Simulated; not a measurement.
AlB2-type AlB2 was calculated with r²SCAN+rVV10 (PAW).

Run with plane-wave cutoff 600 eV, 18×18×12 k mesh (along the axes of the cell as run), Fermi–Dirac smearing 0.1 eV, finite displacements, scalar-relativistic PAW data made under PBE.

Computed at the level's own relaxed cell.

Harmonic phonon frequencies (cm⁻¹; i marks an imaginary mode):

| q point | frequencies |
|---|---|
| Γ | 0 0 0 303 303 429 505 990 990 |
| M | 201 211 335 381 401 462 840 840 914 |
| A | 174 174 188 188 435 461 521 1019 1019 |

No imaginary mode appears at these points.

The program is a quantum-chemistry and plane-wave code.
